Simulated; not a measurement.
Step 2 of the relaxation of Mo vacancy + Sc on the Mo site in bcc Mo, charge 0: positions (Å) and forces (eV/Å). Calculation: PBE, PAW (plane waves to 420 eV). 4×4×4 shifted k-points, no spin polarisation. The relaxation began from host sites. No random moves were made, so the site's symmetry is held.

```
53
Lattice="9.4825 0.0000 0.0000 0.0000 9.4825 0.0000 0.0000 0.0000 9.4825" Properties=species:S:1:pos:R:3:forces:R:3 pbc="T T T"
Sc     1.4670     1.4670     1.4670    0.1507    0.1507    0.1507
Mo    -0.0960    -0.0960     3.2307    0.8381    0.8381   -0.2507
Mo     1.5718     1.5718     4.7073    0.1111    0.1111    0.2738
Mo     0.0037     0.0037     6.3786    0.0145    0.0145   -0.0526
Mo     1.5731     1.5731     7.9315    0.2198    0.2198   -0.6695
Mo    -0.0960     3.2307    -0.0960    0.8381   -0.2507    0.8381
Mo     1.5718     4.7073     1.5718    0.1111    0.2738    0.1111
Mo    -0.0566     3.2071     3.2071    0.6364   -0.4793   -0.4793
Mo     1.5521     4.7567     4.7567    0.2053   -0.1101   -0.1101
Mo     0.0023     3.1447     6.3342    0.0375    0.1195   -0.2348
Mo     1.5721     4.7619     7.8925    0.1195   -0.0371    0.0140
Mo     0.0037     6.3786     0.0037    0.0145   -0.0526    0.0145
Mo     1.5731     7.9315     1.5731    0.2198   -0.6695    0.2198
Mo     0.0023     6.3342     3.1447    0.0375   -0.2348    0.1195
Mo     1.5721     7.8925     4.7619    0.1195    0.0140   -0.0371
Mo     0.0086     6.3389     6.3389    0.0515   -0.1267   -0.1267
Mo     1.5429     7.9204     7.9204    0.2146   -0.0616   -0.0616
Mo     3.2307    -0.0960    -0.0960   -0.2507    0.8381    0.8381
Mo     4.7073     1.5718     1.5718    0.2738    0.1111    0.1111
Mo     3.2071    -0.0566     3.2071   -0.4793    0.6364   -0.4793
Mo     4.7567     1.5521     4.7567   -0.1101    0.2053   -0.1101
Mo     3.1447     0.0023     6.3342    0.1195    0.0375   -0.2348
Mo     4.7619     1.5721     7.8925   -0.0371    0.1195    0.0140
Mo     3.2071     3.2071    -0.0566   -0.4793   -0.4793    0.6364
Mo     4.7567     4.7567     1.5521   -0.1101   -0.1101    0.2053
Mo     3.2162     3.2162     3.2162   -0.5389   -0.5389   -0.5389
Mo     4.7359     4.7359     4.7359    0.0605    0.0605    0.0605
Mo     3.1496     3.1496     6.3407    0.0496    0.0496   -0.1547
Mo     4.7446     4.7446     7.9171    0.0107    0.0107   -0.2473
Mo     3.1447     6.3342     0.0023    0.1195   -0.2348    0.0375
Mo     4.7619     7.8925     1.5721   -0.0371    0.0140    0.1195
Mo     3.1496     6.3407     3.1496    0.0496   -0.1547    0.0496
Mo     4.7446     7.9171     4.7446    0.0107   -0.2473    0.0107
Mo     3.1482     6.3371     6.3371    0.0996   -0.1463   -0.1463
Mo     4.7430     7.9009     7.9009    0.0216   -0.1035   -0.1035
Mo     6.3786     0.0037     0.0037   -0.0526    0.0145    0.0145
Mo     7.9315     1.5731     1.5731   -0.6695    0.2198    0.2198
Mo     6.3342     0.0023     3.1447   -0.2348    0.0375    0.1195
Mo     7.8925     1.5721     4.7619    0.0140    0.1195   -0.0371
Mo     6.3389     0.0086     6.3389   -0.1267    0.0515   -0.1267
Mo     7.9204     1.5429     7.9204   -0.0616    0.2146   -0.0616
Mo     6.3342     3.1447     0.0023   -0.2348    0.1195    0.0375
Mo     7.8925     4.7619     1.5721    0.0140   -0.0371    0.1195
Mo     6.3407     3.1496     3.1496   -0.1547    0.0496    0.0496
Mo     7.9171     4.7446     4.7446   -0.2473    0.0107    0.0107
Mo     6.3371     3.1482     6.3371   -0.1463    0.0996   -0.1463
Mo     7.9009     4.7430     7.9009   -0.1035    0.0216   -0.1035
Mo     6.3389     6.3389     0.0086   -0.1267   -0.1267    0.0515
Mo     7.9204     7.9204     1.5429   -0.0616   -0.0616    0.2146
Mo     6.3371     6.3371     3.1482   -0.1463   -0.1463    0.0996
Mo     7.9009     7.9009     4.7430   -0.1035   -0.1035    0.0216
Mo     6.3416     6.3416     6.3416   -0.1655   -0.1655   -0.1655
Mo     7.9190     7.9190     7.9190   -0.1053   -0.1053   -0.1053
```

The cell's energy here lies 0.38 eV above the relaxed end, reached after 7 steps.
